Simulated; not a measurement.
Starting geometry of a relaxation of a model of amorphous Sn$_{30}$O$_{60}$, as a machine-learned potential (CHGNet) and a short ab initio anneal left it, thermal displacements included (the thermostat lags, so the frame can be far hotter than the set 300 K). It is a model cell: composition and starting density were chosen by hand, and all elements were melted together.

```
SnO2
1.0
   10.54981     0.00000     0.00000
    0.00000    10.54981     0.00000
    0.00000     0.00000    10.54981
Sn O
30 60
Direct
  0.93546   0.30427   0.89667
  0.78001   0.80421   0.04082
  0.30607   0.16615   0.22321
  0.28081   0.81929   0.75078
  0.95811   0.34751   0.56615
  0.64796   0.15515   0.79110
  0.27259   0.51554   0.70318
  0.85526   0.57868   0.30474
  0.43331   0.25165   0.53515
  0.09807   0.67207   0.50488
  0.44768   0.65692   0.46649
  0.93617   0.22792   0.27810
  0.84797   0.61390   0.77564
  0.49789   0.94836   0.47591
  0.90034   0.98454   0.74891
  0.63446   0.78989   0.76216
  0.20661   0.18426   0.79351
  0.23533   0.45439   0.21741
  0.66403   0.44646   0.61451
  0.63238   0.07640   0.22733
  0.70262   0.37777   0.07106
  0.04465   0.98979   0.05465
  0.05121   0.61360   0.03522
  0.43999   0.31035   0.93594
  0.57648   0.41887   0.32259
  0.13698   0.04521   0.51210
  0.38352   0.95719   0.99353
  0.86033   0.92188   0.37378
  0.23528   0.83000   0.25723
  0.41440   0.64515   0.02541
  0.07764   0.05176   0.72118
  0.48979   0.10212   0.36314
  0.09555   0.78610   0.11994
  0.32572   0.31867   0.10080
  0.24997   0.58659   0.07504
  0.71106   0.50283   0.21855
  0.29853   0.68538   0.59165
  0.87564   0.27782   0.11506
  0.07588   0.15624   0.94956
  0.36940   0.64819   0.84396
  0.27289   0.04109   0.35762
  0.09036   0.86415   0.39461
  0.06184   0.43742   0.95719
  0.36333   0.13988   0.89937
  0.94493   0.95518   0.54999
  0.63329   0.57063   0.46349
  0.46033   0.86500   0.81714
  0.66970   0.91647   0.36177
  0.29224   0.36760   0.81459
  0.51778   0.47262   0.03072
  0.39450   0.82254   0.37449
  0.09470   0.64418   0.78988
  0.59362   0.32214   0.48493
  0.88034   0.64861   0.96445
  0.87988   0.51166   0.61531
  0.66502   0.59678   0.71645
  0.42447   0.47201   0.58612
  0.68673   0.96359   0.07854
  0.19657   0.64032   0.34308
  0.61015   0.20166   0.96839
  0.92599   0.89050   0.92568
  0.26869   0.93149   0.59754
  0.96349   0.04460   0.22682
  0.85090   0.76105   0.21637
  0.01540   0.18725   0.46075
  0.03189   0.32978   0.74197
  0.43283   0.55192   0.27607
  0.91274   0.68902   0.44120
  0.38531   0.81574   0.11877
  0.54195   0.08068   0.63445
  0.13707   0.48655   0.57449
  0.26012   0.19746   0.58731
  0.46596   0.08891   0.11939
  0.21550   0.00008   0.11974
  0.82135   0.79185   0.71961
  0.59109   0.28475   0.19599
  0.91075   0.39658   0.38297
  0.78278   0.12710   0.33673
  0.13327   0.26729   0.24208
  0.62500   0.71126   0.94037
  0.54999   0.79912   0.58082
  0.77928   0.43633   0.89185
  0.01374   0.50432   0.19797
  0.11102   0.74348   0.70872
  0.70619   0.97016   0.77396
  0.77889   0.29032   0.64422
  0.53617   0.30141   0.75099
  0.22590   0.92167   0.89203
  0.38322   0.32192   0.34740
  0.83609   0.14082   0.86058
```

The numbers are results of PBE, scalar-relativistic without spin-orbit coupling (plane waves to 420 eV, PAW), not measurements. Sampling: the zone centre alone; Fermi-Dirac width 0.02 eV; no spin polarisation. The cell may change its volume and shape.

Neighbours within Sn-Sn 3.06 Å, Sn-O 2.54 Å, O-O 1.58 Å count as bonded. Two cations that share two anions don't count as bonded, nor two that share one unless they lie closer than Sn-Sn 2.97 Å.

What does the relaxation do?

The energy falls by 144 meV/atom in 21 steps, and the largest force component goes from 3.81 to 0.013 eV/Å. The calculation finished and met its thresholds. The volume changes by -0.8 %, to 1164.7 Å³ (the energy change holds a step of up to some meV/atom where a fresh plane-wave basis is taken at the new cell). Stress components of up to 0.0 GPa stay. Mean coordination at one set of cut-offs (metal atoms count anions alone where O, N, F or Cl are present): Sn 5.90 to 6.03, O 2.98 to 3.05.

Which 12 atoms move most, and how (Å, apart from the cell's own change and a common shift)?


```
atom     dx     dy     dz
----  -----  -----  -----
O58    0.51   0.10   0.71
O43   -0.35   0.40  -0.50
O59    0.48  -0.36   0.21
O67    0.13   0.08  -0.52
Sn13   0.20  -0.33   0.38
Sn6    0.23   0.09  -0.43
O50    0.19  -0.06  -0.45
O80   -0.08   0.37   0.32
O48   -0.26   0.28   0.31
O42    0.33  -0.28   0.18
O75   -0.01  -0.27   0.37
O84   -0.35   0.29  -0.05
```
